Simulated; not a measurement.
SnO: response to strain

The parent structure is SnO (space group P4/nmm, No. 129; a = 3.837 Å, c = 4.759 Å; layered, stacked along the Cartesian z axis). Axes: x, y, z lie along a, b, c of the conventional cell.

Strains are applied to the cell and any free atomic positions relax; under biaxial strain the out-of-plane vector relaxes too.

Method: PBE-D3(BJ), PAW, cutoff 420 eV, no spin-orbit coupling.

Computed cases, in order: the unstrained base; biaxial strain +1.20 %, plane normal [001], relaxed out of plane; biaxial strain +1.80 %, plane normal [001], relaxed out of plane; biaxial strain +2.40 %, plane normal [001], relaxed out of plane; biaxial strain +3.00 %, plane normal [001], relaxed out of plane.

Problem. Between which two neighbouring cases does the band gap open or close?

Solution. Between the unstrained base (zero) and biaxial strain +1.20 %, plane normal [001], relaxed out of plane (0.18 eV). The whole series: the unstrained base: zero; biaxial strain +1.20 %, plane normal [001], relaxed out of plane: 0.18 eV; biaxial strain +1.80 %, plane normal [001], relaxed out of plane: 0.27 eV; biaxial strain +2.40 %, plane normal [001], relaxed out of plane: 0.36 eV; biaxial strain +3.00 %, plane normal [001], relaxed out of plane: 0.45 eV.

No phonon test of stability was made. The final runs are not spin-polarised. The zero or small gap of SnO can change with the level of theory.
